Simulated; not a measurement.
**SnO: O vacancy, symmetric start**

Base system: a 32-atom supercell of SnO in the litharge type structure (space group P4/nmm, No. 129; a = 3.769 Å, c = 4.560 Å; layered, stacked along the Cartesian z axis) at its relaxed geometry.

The change: one O atom is removed, atoms relaxed at fixed cell.

Method: PBEsol-D3(BJ), no SOC, earlier PAW set. Settings: 5×5×5 k-points, 0.05 eV Fermi–Dirac smearing.

- Pressure: -0.5 GPa (base 0.0 GPa)
- Energy gained by relaxation: 0.02 eV
- Largest displacement of a host atom from its site in the perfect cell: 0.02 Å
- Mean distance from the defect site to its nearest host atoms: 2.19 Å (base 2.21 Å)

The cell is small, so the values are those of an ordered compound at a high defect concentration; dilute-limit values will differ. The defect started on the symmetric site and kept its symmetry, so it may sit on a saddle. The final runs are not spin-polarised. The defect cell is not spin-polarised.
